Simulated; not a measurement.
Defect migration in ZnAu (Pm-3m): Zn vacancy, neutral cell. The step: one Zn atom jumps into the vacancy from a nearby Zn site; the atom moves 3.14 Å along (0.00, -0.98, 0.00) of the unit cell; the moving atom starts with neighbours 4 Au at 2.72, 4 Au at 2.77; 4 Zn at 3.19, Zn at 3.24 Å and ends with 4 Au at 2.72, 4 Au at 2.77; 2 Zn at 3.18, 2 Zn at 3.19, Zn at 3.23 Å. A PBE band (plane-wave PAW, a 2×2×3 k-point mesh shifted by half a step, 36 host sites, 22 SCF runs with any check of the saddle's order, static, no finite-size correction) gives a forward barrier of 0.45 eV. The saddle point's order was not checked, and it lies on a symmetry element of the cell, where a band can be held. Forms of the defect that were not tried may lie lower.

Single points at the band's start and saddle point can refine it. Rough cost of one point, in units of the band's mean SCF on the same machine:

| Level | Cost of one point |
|---|---|
| PBE, a 3×3×5 k-point mesh shifted by half a step | about 3 |
| r2SCAN at 500 eV, a 2×2×3 k-point mesh shifted by half a step | about 2 |

**Question.** Which of these move the barrier by more than 0.1 eV, and how far does each move it?

**Answer.** PBE, a 3×3×5 k-point mesh shifted by half a step: -0.03 eV; r2SCAN at 500 eV, a 2×2×3 k-point mesh shifted by half a step: -0.16 eV. Each functional is compared with PBE at the same k-points.

The program is an electronic-structure code.
